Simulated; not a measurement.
Tunnelling through a barrier is set by its complex band structure: the current falls as exp(−2κd) with the smallest κ.

Consider the following.

```
CELL_PARAMETERS angstrom
      4.64158     0.00000     0.00000
      0.00000     6.56419     0.00000
      2.32079    -3.28209     2.32079
ATOMIC_POSITIONS crystal
  Ag 0.00000 0.00000 0.00000
  I  0.50000 0.75000 0.00000
```

Space group of this cell: F-43m, zinc blende. The cell is taken as given.

Transport runs along the normal of the first two printed cell vectors, the (110) plane of the conventional cell.

The gap is the functional's own, uncorrected, and κ follows it; spin-orbit coupling is left out. Mid-gap values are interpolated between the computed energies.

Q: State the band gap and the smallest decay constant κ at mid-gap according to r2SCAN run with an electronic-structure code.

A: Gap 1.82 eV on a 14×14×14 mesh; κ = 0.154 1/Å, at the zone centre.
